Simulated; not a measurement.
A computed series for Mo: response to strain

Base system: Mo in the bcc (W type) structure (space group Im-3m, No. 229; a = 3.112 Å; relaxed with 0.1 eV smearing). Axes: x, y, z lie along the cube axes.

Strains are applied to the cell and any free atomic positions relax.

Level of theory: LDA, PAW, 420 eV (spin-orbit coupling left out).

Candidates:
(a) uniaxial strain ε_zz = −2.50 %
(b) uniaxial strain ε_zz = −3.00 %
(c) uniaxial strain ε_zz = +0.50 %
(d) uniaxial strain ε_zz = +2.00 %

Notes on the quantities. energy relative to the base: free energy F.

Question: Order them by energy relative to the base, lowest first.

Answer: (c) uniaxial strain ε_zz = +0.50 % (+0.6 meV/atom), (d) uniaxial strain ε_zz = +2.00 % (+9.3 meV/atom), (a) uniaxial strain ε_zz = −2.50 % (+16 meV/atom), (b) uniaxial strain ε_zz = −3.00 % (+23 meV/atom)

No phonon test of stability was made. All final runs are without spin polarisation.
